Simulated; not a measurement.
By hand: formation energy of V_Be in Be (hcp, P6₃/mmc)

We look at the formation energy of V_Be in Be (hcp, P6₃/mmc). Reaction: 35 Be (hcp) → cell A.

A: a supercell of 36 sites of Be (hcp, P6₃/mmc) with one empty Be site amid 12 Be; spin state with PBE: run without spin.

Method: PAW, neutral cells at 0 K with nuclei at rest, on structures from PBE. The program runs with its default PAW set. Larger cells are relaxed from a start prepared with the learned potential CHGNet, on a coarser mesh till forces fall under 0.03 eV/Å, which some starts already meet. A dispersion term (D3(BJ), or D4 for r2SCAN) was computed beside these levels and is taken off wherever the name lacks it. Space groups of crystals are read within 0.01 Å. Mesh and cell size may move defect energies by 0.1 eV or more. Cell A has symmetry P-6m2 within 0.02 Å and got no random move, so less symmetric positions, which may lie lower, weren't tried.

Total energies of the cells in eV, at zero smearing width. They compare only within one column; the weights balance every element.

```json
[
 {"cell": "A: Be:V_Be", "atoms": "35", "weight": "+1", "PBE": "-3245.74919"},
 {"cell": "Be (hcp)", "atoms": "36", "weight": "−35/36", "PBE": "-3339.43121"}
]
```

PBE: (-3245.74919) − 35/36 × (-3339.43121) = 0.920 eV.

What follows from the PBE value: With the reservoirs of the reaction as written, and without entropy terms or charged states, the share of sites that hold the defect in equilibrium is exp(−0.92 eV/k_BT) = 2.3×10^-5 at 1000 K.
